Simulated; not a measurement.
Terminations of the (000-1) surface of wurtzite CdS (S plane on top), measured from the surface '2x2 with 2 H on 4 top atoms'. Atoms come from or go to: Al: fcc Al, Cd: hcp Cd, F: ½ F2(g), H: ½ H2(g), In: tetragonal indium, Mg: hcp Mg, N: ½ N2(g), O: ½ O2(g), S: ⅛ S8(g), Si: silicon. ΔE is the energy of forming the row's surface from that one (negative: more stable at these reservoirs); the vacuum level's shift is aligned on the shared bottom. No zero-point or thermal terms. These are constructed structures in small cells; real faces may alloy, dewet or reconstruct in larger ones, and not all known structures of the face are among them. Slabs of about 14 Å with all that they carry, Fermi-Dirac smearing of 0.025 eV. Bottom of the slabs: H caps. Relaxed from the named starts with such symmetry as they have, on meshes of like density; energies extrapolated to zero smearing; no spin-orbit coupling, no U. Spin-polarised runs, if any, are marked in brackets, and their order is one that fits the cell; the others ran without spin. Where a second, spin-polarised start was run, the lower counts. A dash marks a value that is undefined for that row (no clear gap, or no work function of a gapped slab) or was not read reliably on its mesh.

All values below come from PBE (plane waves to 420 eV, PAW).

| surface | atoms added per 1x1 | ΔE per 1x1 (eV) | slab gap (eV) | shift of the vacuum level (eV) | work function (eV) |
|---|---|---|---|---|---|
| 2x2 Al adatom at H3 [spin, 0.6 μB a cell] | +0.25 Al, -0.5 H | 0.12 | – | 0.33 | 4.33 |
| F on every top atom | +1 F, -0.5 H | -0.59 | – | 1.44 | 5.41 |
| 2x2 In adatom at T4 (3 In–S bonds formed) [spin, 1.0 μB a cell] | -0.5 H, +0.25 In | 0.24 | – | -0.14 | – |
| 2x2 Si adatom at T4 (3 S–Si bonds formed) | -0.5 H, +0.25 Si | 0.38 | 1.39 | 0.44 | – |
| 2x2 Mg adatom at T4 (3 Mg–S bonds formed) | -0.5 H, +0.25 Mg | -0.09 | 1.33 | -0.79 | – |
| 2x2 Cd adatom at T1 [spin, 0.4 μB a cell] | +0.25 Cd, -0.5 H | 0.60 | – | -0.40 | 4.99 |
| 2x2 Cd adatom at H3 | +0.25 Cd, -0.5 H | 0.17 | 0.84 | -0.27 | – |
| 2x2 with 2 OH on 4 top atoms | +0.5 O | ___ | 1.51 | 0.21 | – |
| 2x2 Mg adatom at H3 | -0.5 H, +0.25 Mg | -0.21 | 1.30 | -0.22 | – |
| SH on every top atom (like top atoms buckled by 0.6 Å) | +0.5 H, +1 S | 0.75 | – | 0.88 | – |
| NH2 on every top atom (like top atoms buckled by 1.1 Å) | +1.5 H, +1 N | 0.86 | 0.35 | -1.45 | – |
| relaxed from the ideal S-terminated 1x1 [spin, 1.5 μB a cell] | -0.5 H | 0.72 | – | 1.41 | 6.73 |

Problem. Some entries are withheld; supply them.

Solution. 
- 2x2 with 2 OH on 4 top atoms, ΔE per 1x1 (eV): -0.44
